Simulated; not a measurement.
Consider this model of amorphous zirconia (Zr24O48).

```xyz
72
Lattice="10.2166 0.0452 -0.0515 0.0452 9.3565 0.3698 -0.0515 0.3698 10.1761" Properties=species:S:1:pos:R:3 pbc="T T T"
Zr     0.7480     1.6734     1.4543
Zr     0.0885     4.7936     0.5917
Zr     8.0550     5.3038     4.0684
Zr     4.5427     0.7554     1.2959
Zr     7.5918     2.7820     1.3851
Zr     3.4424     3.9544     0.9489
Zr     4.6229     8.5320     6.3977
Zr     4.3901     6.9953     2.9055
Zr     7.3627     6.2639     0.9550
Zr     7.0576     8.5723     3.2733
Zr     3.8479     4.5424     6.6871
Zr     0.1042     7.9659     0.8201
Zr     2.8955     6.7727     8.8383
Zr     3.3981     2.1045     4.4896
Zr     9.0758     1.9824     8.4253
Zr     1.7101     8.6251     4.1681
Zr     9.6037     1.3560     4.3274
Zr     6.6344     2.5704     5.2513
Zr     0.5506     3.9940     6.5725
Zr     1.5638     5.1467     3.5279
Zr     8.2529     8.3754     6.5104
Zr     2.4608     1.1295     8.6054
Zr     7.4568     4.9516     7.8072
Zr     5.5789     2.4423     8.7375
O      9.6170     2.9451     0.3011
O      2.2137     3.7386     5.1996
O      2.9624     9.5045     5.4296
O      4.7869     3.6623     5.1444
O      9.0545     9.6415     7.8340
O      6.3992     8.6755     7.1736
O      9.3038     2.7591     5.6177
O      3.5378     5.1051     2.6015
O      1.7148     8.0699     9.8793
O      7.1417     2.5162     7.3203
O      5.6034     8.1356     1.6813
O      1.8626     5.1347     9.9191
O      7.2014     3.3699     3.4802
O      8.3055     7.9636     1.7401
O      5.1089     1.2130     5.2993
O      0.0376     8.8168     5.3542
O      5.4091     4.3790     7.9804
O      6.4170     1.0850     2.1276
O      0.6179     9.0202     2.4697
O      7.4256     2.0192     9.7890
O      2.5669     6.7667     4.2916
O      6.4558     6.0809     2.7980
O      7.1912     4.6763     5.7459
O      8.2902     6.6468     7.4515
O      1.3337     1.5021     3.6097
O      9.0715     1.7602     2.4044
O      7.6696     0.6060     4.5768
O      4.1864     6.5650     7.0258
O      1.9722     5.2682     7.3908
O      0.9725     2.2309     7.6273
O      1.3558     3.6709     2.0345
O     10.1172     5.1519     4.6997
O      8.0611     7.2962     4.6010
O      3.6354     2.5614     7.6756
O      3.8427     2.2978     2.6069
O      3.2568     8.8109     7.9943
O      0.7369     6.2724     2.0452
O      0.1441     0.9170     9.8608
O      2.5639     1.7682     0.3372
O      3.3081     8.7634     2.6277
O      5.3195     7.8923     4.4448
O      8.5914     4.8671     1.9693
O      7.2011     4.9878     9.9443
O      5.1854     2.8491     0.4447
O      4.1891     6.0830    10.1859
O      9.3098     4.1180     7.9763
O      4.5126     0.8442     9.4550
O      9.2091     6.8283    10.0596
```

Calculation: PBE, scalar-relativistic without spin-orbit coupling (plane waves to 420 eV, PAW).

The cell was made by melting and quenching with the CHGNet potential and then relaxed with DFT. O atoms were pushed apart under 1.9 Å during the dynamics, to hinder bonds among them. The hot cell started wider than the set density and was brought back towards it in steps. It is the lowest in DFT energy of 2 quenches. It is a model cell: composition and starting density were chosen by hand, and all elements were melted together. No dispersion term was used. A short ab initio anneal came between quench and relaxation. Its density started from a set value of 4.92 and ended at 5.06 g/cm³. Cooling (nominally 240 K/ps over its main leg) ran many orders faster than in experiment, which tends to leave more defects and strain. One small periodic cell is one sample of the glass; other quenches scatter about these values. Volume and shape were free in the relaxation.

Cut-offs for bonds: Zr-Zr 3.41 Å, Zr-O 2.80 Å, O-O 1.58 Å. Two cations that share two anions don't count as bonded, nor two that share one unless they lie closer than Zr-Zr 3.32 Å.

### Question
Give the coordination numbers, mean bond lengths and angles.

### Answer

| Property | Result |
|---|---|
| Mean coordination of Zr by anions | 6.33 (1 with 5, 15 with 6, 7 with 7, 1 with 8) |
| Mean coordination of O | 3.17 (4 with 2, 32 with 3, 12 with 4) |
| Mean Zr-O bond | 2.166 Å (spread 0.151 Å, 152 counted) |
| Bond angle at Zr | mean 102.3°, spread 29.6° |
| Bond angle at O | mean 113.4°, spread 17.6° |

### Question
List the pairs of like atoms that count as bonded by the rules above.

### Answer
There are none by these rules.
